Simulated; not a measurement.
# ZnF2: response to strain

The parent structure is ZnF2 in the rutile structure (space group P4_2/mnm, No. 136).

```xyz
6
Lattice="4.7173 0.0000 0.0000 0.0000 4.7173 0.0000 0.0000 0.0000 3.1285" Properties=species:S:1:pos:R:3 pbc="T T T"
Zn     0.0000     0.0000     0.0000
Zn     2.3587     2.3587     1.5643
F      1.4333     1.4333     0.0000
F      3.7919     0.9254     1.5643
F      0.9254     3.7919     1.5643
F      3.2841     3.2841     0.0000
```

Cartesian axes are those of the cell as printed.

Strains are applied to the cell and any free atomic positions relax; under biaxial strain the out-of-plane vector relaxes too.

Computed with DFT with PBEsol, PAW potentials and a 420 eV plane-wave cutoff, scalar-relativistic without spin-orbit coupling.

Notes on the quantities. in-plane stress: mean in-plane stress (compression positive).

| case | out-of-plane strain | in-plane stress | band gap | shortest interatomic distance |
|---|---|---|---|---|
| base | – | – | 3.45 eV | 2.027 Å |
| biaxial strain +0.60 %, plane normal [001], relaxed out of plane | -0.55 % | -0.8 GPa | 3.47 eV | ? |
| biaxial strain +1.20 %, plane normal [001], relaxed out of plane | -1.08 % | -1.5 GPa | 3.49 eV | 2.035 Å |
| biaxial strain +1.80 %, plane normal [001], relaxed out of plane | -1.59 % | -2.2 GPa | 3.50 eV | ? |
| biaxial strain +2.40 %, plane normal [001], relaxed out of plane | ? | -2.9 GPa | 3.50 eV | 2.031 Å |

Each Zn has two Zn–F bonds lying in the (001) plane and four that run out of it. The shortest distance is that of the two in-plane bonds in the base, and that of the other four in all the strained cells.

Fill in the withheld entries from the trend and the printed structure.


- biaxial strain +0.60 %, plane normal [001], relaxed out of plane, shortest interatomic distance: 2.037 Å
- biaxial strain +1.80 %, plane normal [001], relaxed out of plane, shortest interatomic distance: 2.033 Å
- biaxial strain +2.40 %, plane normal [001], relaxed out of plane, out-of-plane strain: -2.07 %

Stability against distortions was not tested.
